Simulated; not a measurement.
A computed series for PbTiO3: carrier doping

Consider PbTiO3 in the cubic perovskite structure (space group Pm-3m, No. 221; a = 3.966 Å).

Carriers are added at fixed cell with a uniform background; the Fermi–Dirac width is that of 300 K.

Levels (PAW): PBE (420 eV, without spin-orbit coupling); r2SCAN (500 eV, scalar-relativistic without spin-orbit coupling).

The base cell above is that of PBE; each level relaxes its own structures.

Notes on the quantities. Fermi level from band edge: Fermi level relative to the doped band's edge (positive inside the band; to 0.05 eV).

| case | Fermi level from band edge, PBE | Fermi level from band edge, r2SCAN |
|---|---|---|
| electrons 2.0×10^21 cm⁻³ | +0.15 eV | +0.15 eV |
| electrons 3.0×10^21 cm⁻³ | +0.15 eV | +0.15 eV |
| electrons 5.0×10^21 cm⁻³ | +0.25 eV | +0.25 eV |
| electrons 1.0×10^22 cm⁻³ | +0.50 eV | +0.45 eV |
| holes 2.0×10^21 cm⁻³ | +0.30 eV | +0.40 eV |
| holes 3.0×10^21 cm⁻³ | +0.35 eV | +0.45 eV |
| holes 5.0×10^21 cm⁻³ | +0.40 eV | +0.55 eV |
| holes 1.0×10^22 cm⁻³ | +0.55 eV | +0.65 eV |

The two levels differ by at most about 0.15 eV. They don't put all cases in the same order: the Fermi level lies deeper in the band for electrons at 1.0×10^22 cm⁻³ than for holes at 5.0×10^21 cm⁻³ in PBE, and the other way round in r2SCAN.

Carriers are added with a uniform compensating background; total energy and stress of such cells depend on the potential's zero and are not compared; many-body gap narrowing is missing at this level. No phonon test of stability was made. All final runs are without spin polarisation. Many cubic perovskites are stable only at high temperature; tilts and polar distortions were not tested. This is not the structure that PbTiO3 has at room temperature and ambient pressure.
